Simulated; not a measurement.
Band offset of GaAs/Al0.875Ga0.125As (001) on GaAs by the potential line-up, from a (001) superlattice of 6 double layers of GaAs and 6 of Al0.875Ga0.125As (both in the zinc blende type), in-plane lattice that of GaAs; the cell holds Ga27As48Al21 (the alloy is one fixed pattern in a 16-atom cell, repeated, and so ordered). Offsets are the edge of Al0.875Ga0.125As less that of GaAs.

Values marked by level come from PBE (plane waves to 420 eV, PAW); HSE06 (plane waves to 420 eV, PAW). Geometries and values that name no level are of the first. Spin–orbit coupling is left out; PBE gaps are too small against experiment. Its k-point mesh 4×4×1, Fermi–Dirac width 0.01 eV. HSE06 ran on meshes of its own (5×5×4, 2×2×3); its edges and gaps are taken over the mesh and over extra points off it, mostly where PBE has its edges.

```
quantity (eV)                                         GaAs  Al0.875Ga0.125As
---------------------------------------------------  -----  ----------------
valence edge over the bulk's mean potential (HSE06)  1.198             0.690
conduction edge over the same (HSE06)                2.193             2.794
```

In the superlattice the mean electrostatic potential energy in Al0.875Ga0.125As lies +0.094 eV against that in GaAs (PBE).

**Question.** Work out the offsets and the type of alignment.

**Answer.** Valence: 0.690 − (1.198) + (+0.094) = -0.414 eV. Conduction: 2.794 − (2.193) + (+0.094) = +0.695 eV. The junction is type I (straddling).
